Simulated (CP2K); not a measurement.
**A self-consistent single point of PtAs2 (Pa-3, 12 atoms in the cell) with CP2K**

Method of the run: PBE, GPW, DZVP-MOLOPT-SR-GTH basis, GTH-PBE potentials (GTH_POTENTIALS) (CP2K).

Input as run:

```
&GLOBAL
  PROJECT ptas2
  RUN_TYPE ENERGY_FORCE
  PRINT_LEVEL MEDIUM
&END GLOBAL
&FORCE_EVAL
  METHOD Quickstep
  STRESS_TENSOR ANALYTICAL
  &DFT
    BASIS_SET_FILE_NAME BASIS_MOLOPT
    POTENTIAL_FILE_NAME GTH_POTENTIALS
    &QS
      METHOD GPW
      EPS_DEFAULT 1E-11
    &END QS
    &MGRID
      CUTOFF 500
      REL_CUTOFF 50
      NGRIDS 5
    &END MGRID
    &SCF
      SCF_GUESS ATOMIC
      EPS_SCF 1E-7
      MAX_SCF 100
      ADDED_MOS 18
      &DIAGONALIZATION
        ALGORITHM STANDARD
      &END DIAGONALIZATION
      &MIXING
        METHOD BROYDEN_MIXING
        ALPHA 0.3
        NBUFFER 12
      &END MIXING
      &SMEAR ON
        METHOD GAUSSIAN
        SIGMA [eV] 0.05
      &END SMEAR
    &END SCF
    &KPOINTS
      SCHEME MONKHORST-PACK 3 3 3
    &END KPOINTS
    &XC
      &XC_FUNCTIONAL PBE
      &END XC_FUNCTIONAL
    &END XC
    &PRINT
      &MO
        EIGENVALUES T
        OCCUPATION_NUMBERS T
        NDIGITS 8
        FILENAME mo
        &EACH
          QS_SCF 0
        &END EACH
        ADD_LAST NUMERIC
      &END MO
      &MULLIKEN ON
      &END MULLIKEN
    &END PRINT
  &END DFT
  &SUBSYS
    &CELL
      A 6.07447500 0.00000000 0.00000000
      B 0.00000000 6.07447500 0.00000000
      C 0.00000000 0.00000000 6.07447500
      PERIODIC XYZ
    &END CELL
    &COORD
      SCALED
      As       0.61700000     0.88300000     0.11700000
      As       0.11700000     0.61700000     0.88300000
      As       0.61700000     0.61700000     0.61700000
      As       0.38300000     0.38300000     0.38300000
      As       0.88300000     0.11700000     0.61700000
      As       0.88300000     0.38300000     0.11700000
      As       0.11700000     0.88300000     0.38300000
      As       0.38300000     0.11700000     0.88300000
      Pt       0.00000000     0.50000000     0.50000000
      Pt       0.50000000     0.00000000     0.50000000
      Pt       0.00000000     0.00000000     0.00000000
      Pt       0.50000000     0.50000000     0.00000000
    &END COORD
    &KIND As
      BASIS_SET DZVP-MOLOPT-SR-GTH
      POTENTIAL GTH-PBE-q5
    &END KIND
    &KIND Pt
      BASIS_SET DZVP-MOLOPT-SR-GTH
      POTENTIAL GTH-PBE-q18
    &END KIND
  &END SUBSYS
  &PRINT
    &FORCES ON
    &END FORCES
    &STRESS_TENSOR ON
    &END STRESS_TENSOR
  &END PRINT
&END FORCE_EVAL
```

The program printed (abridged):

```
 GLOBAL| Method name                                                        CP2K
 GLOBAL| Project name                                                      ptas2
 GLOBAL| Run type                                                   ENERGY_FORCE

 CELL| Volume [angstrom^3]:                                           224.143551
 CELL| Vector a [angstrom]:       6.074     0.000     0.000   |a| =     6.074475
 CELL| Vector b [angstrom]:       0.000     6.074     0.000   |b| =     6.074475
 CELL| Vector c [angstrom]:       0.000     0.000     6.074   |c| =     6.074475
 CELL| Angle (b,c), alpha [degree]:                                    90.000000
 CELL| Angle (a,c), beta  [degree]:                                    90.000000
 CELL| Angle (a,b), gamma [degree]:                                    90.000000
 CELL| Numerically orthorhombic:                                             YES
 CELL| Periodicity                                                           XYZ

 DFT| Spin restricted Kohn-Sham (RKS) calculation                            RKS
 DFT| Multiplicity                                                             1
 DFT| Number of spin states                                                    1
 DFT| Charge                                                                   0
 DFT| XC density smoothing                                                  NONE
 DFT| XC derivatives                                                          PW

 QS| Method:                                                                 GPW
 QS| Density plane wave grid type                        NON-SPHERICAL FULLSPACE
 QS| Number of grid levels:                                                    5
 QS| Density cutoff [a.u.]:                                                250.0
 QS| Multi grid cutoff [a.u.]: 1) grid level                               250.0
   [... lines left out ...]
 BRILLOUIN| Wavefunction type                                            COMPLEX
 BRILLOUIN| List of Kpoints [2 Pi/Bohr]                                       14
 BRILLOUIN| Number           Weight            X              Y              Z
 BRILLOUIN|     1           0.07407       -0.33333       -0.33333       -0.33333
 BRILLOUIN|     2           0.07407       -0.33333       -0.33333        0.00000
 BRILLOUIN|     3           0.07407       -0.33333       -0.33333        0.33333
   [... 11 lines left out ...]
 *******************************************************************************

 Extrapolation method: initial_guess

 Re-scaling the density matrix to get the right number of electrons
                  # Electrons              Trace(P)               Scaling factor
                          112               112.000                        1.000

 Number of electrons:                                                        112
 Number of occupied orbitals:                                                 56
 Number of molecular orbitals:                                                74

 Number of orbital functions:                                                208
 Number of independent orbital functions:                                    208
 SCF WAVEFUNCTION OPTIMIZATION

  Step     Update method      Time    Convergence         Total energy    Change
     1 NoMix/Diag. 0.30E+00      -     0.37235146      -533.1239647113 -5.33E+02
     2 Broy./Diag. 0.30E+00      -     0.11894762      -538.4226230100 -5.30E+00
     3 Broy./Diag. 0.30E+00      -     0.01521063      -531.3872634480  7.04E+00
     4 Broy./Diag. 0.30E+00      -     0.01147799      -531.5345205333 -1.47E-01
     5 Broy./Diag. 0.30E+00      -     0.00192019      -531.4101651241  1.24E-01
     6 Broy./Diag. 0.30E+00      -     0.00187046      -531.4324204823 -2.23E-02
     7 Broy./Diag. 0.30E+00      -     0.00005097      -531.4617913508 -2.94E-02
     8 Broy./Diag. 0.30E+00      -     0.00004628      -531.4614279659  3.63E-04
     9 Broy./Diag. 0.30E+00      -     0.00000384      -531.4606794902  7.48E-04
    10 Broy./Diag. 0.30E+00      -     0.00000257      -531.4607099573 -3.05E-05
    11 Broy./Diag. 0.30E+00      -     0.00000052      -531.4607499616 -4.00E-05
    12 Broy./Diag. 0.30E+00      -     0.00000022      -531.4607646423 -1.47E-05
    13 Broy./Diag. 0.30E+00      -     0.00000002      -531.4607645795  6.28E-08
  *** SCF run converged in    13 steps ***

  Electronic density on regular grids:       -112.0000000001       -0.0000000001
  Core density on regular grids:              111.9999999985       -0.0000000015
  Total charge density on r-space grids:       -0.0000000015
  Total charge density g-space grids:          -0.0000000015

  Overlap energy of the core charge distribution:               0.00000001964107
  Self energy of the core charge distribution:               -839.68769711399921
  Core Hamiltonian energy:                                    186.39683314480681
  Hartree energy:                                             181.45093871772752
  Exchange-correlation energy:                                -59.62083934766052
  Smearing free energy correction:                             -0.00000000000005
  Fermi energy:                                                 0.32740903654006

  Total energy:                                              -531.46076457948425
  Total energy (extrapolated to sigma->0):                   -531.46076457948425

                     Mulliken Population Analysis

 #  Atom  Element  Kind  Atomic population                           Net charge
       1     As       1          4.851465                              0.148535
       2     As       1          4.851465                              0.148535
       3     As       1          4.851437                              0.148563
       4     As       1          4.851437                              0.148563
       5     As       1          4.851465                              0.148535
       6     As       1          4.851465                              0.148535
       7     As       1          4.851465                              0.148535
       8     As       1          4.851465                              0.148535
       9     Pt       2         18.297079                             -0.297079
      10     Pt       2         18.297079                             -0.297079
      11     Pt       2         18.297100                             -0.297100
      12     Pt       2         18.297079                             -0.297079
   [... lines left out ...]
 FORCES|      3 -1.20086540E-03 -1.20086451E-03 -1.20086645E-03   2.07995998E-03
 FORCES|      4  1.20086650E-03  1.20086719E-03  1.20086565E-03   2.07996170E-03
 FORCES|      5  1.20097463E-03 -1.20095806E-03 -1.20096048E-03   2.08013134E-03
 FORCES|      6  1.20095670E-03  1.20095999E-03 -1.20097376E-03   2.08012977E-03
 FORCES|      7 -1.20097580E-03  1.20095624E-03  1.20095817E-03   2.08012963E-03
 FORCES|      8  1.20095960E-03 -1.20097587E-03  1.20095734E-03   2.08013114E-03
 FORCES|      9  8.93215306E-11  3.28457736E-10 -8.68623548E-10   9.32936058E-10
 FORCES|     10  4.80830645E-11 -7.43312011E-10  2.08369903E-10   7.73461533E-10
 FORCES|     11  2.85408415E-10 -1.76897755E-10 -1.95845146E-10   3.88723682E-10
 FORCES|     12 -8.14079807E-11  3.14302772E-10  4.07229142E-10   5.20815769E-10
 FORCES| Sum    -1.78038333E-10 -1.76394178E-10 -1.78519823E-10
 FORCES| Total atomic force                                       3.07704211E-10

 STRESS| Analytical stress tensor [bar]
 STRESS|                        x                   y                   z
 STRESS|      x       -2.71518701528E+03  -5.96530442489E-02  -5.86319044151E-02
 STRESS|      y       -5.96530442489E-02  -2.71518717008E+03  -6.13222144128E-02
 STRESS|      z       -5.86319044151E-02  -6.13222144128E-02  -2.71518730130E+03
 STRESS| 1/3 Trace                                            -2.71518716222E+03
```

The run converged in 13 iterations.

The starting cell has typed, rounded lattice constants, without a prior relaxation at this level. Its lattice was rescaled by a random factor within 2.5 % of one. Values carry the incompleteness of an atom-centred basis.

Cost on one core of a shared machine: roughly 30 s.
